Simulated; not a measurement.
Start from MgSe in the rock salt structure (space group Fm-3m, No. 225; a = 5.4724 Å). Axes: x, y, z lie along the cube axes.

Computed with r2SCAN, PAW, 500 eV (no SOC).

Strains are applied to the cell and any free atomic positions relax.

One change was made to it. Results:

```json
[
 {"quantity": "band gap", "base": "2.48 eV", "after": "2.43 eV"},
 {"quantity": "pressure (mean of the normal stresses, compression positive)", "base": "-0.01 GPa", "after": "1.05 GPa"},
 {"quantity": "valence-band top at Γ (three highest levels, from the VBM)", "base": "0.00, 0.00, 0.00 eV", "after": "0.00, 0.00, -0.08 eV"}
]
```

Task: Which of these changes matches the shifts?
A) uniaxial strain ε_zz = −2.00 %
B) uniaxial strain ε_zz = −1.00 %
C) uniaxial strain ε_zz = −1.50 %

Result: C, uniaxial strain ε_zz = −1.50 %. For comparison, the valence-band top at Γ in the other runs: uniaxial strain ε_zz = −1.00 % gives 0.00, 0.00, -0.05 eV; uniaxial strain ε_zz = −2.00 % gives 0.00, 0.00, -0.10 eV.

Stability against distortions was not tested.
